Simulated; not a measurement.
Functionals compared on the (100) surface of rock-salt TiC, Mg on all Ti sites of the top plane (bottom of the slab: a bare face, its two planes held), in the program (plane waves, PAW). The structure was relaxed with PBE; the other rows are single points on it. Cutoff 420 eV.

Set-up: 12 atoms, 10.7 Å thick at the start with caps and adatoms (thin: gaps and levels are the slab's own); mesh 12x12x1; 0.1 eV smearing; dipole correction on; 4 atoms held, the rest relaxed; held to the start's symmetry, so lower structures may exist; no spin, no spin-orbit, no U. In PBE it is, or lies within 0.01 eV a 1x1 cell of, the lowest of the 2 structures of its composition computed so far; subsurface sites and larger cells were not tried. These notes are the PBE run's.

```tsv
functional	work function of the top face (eV)	rough cost of the single point
PBE	4.35	–
RPBE	?	about 30 core-seconds (a rough figure)
```

**Question.** What belongs in the gaps?

**Answer.** 
- RPBE, work function of the top face (eV): 4.20

The program is a first-principles code.
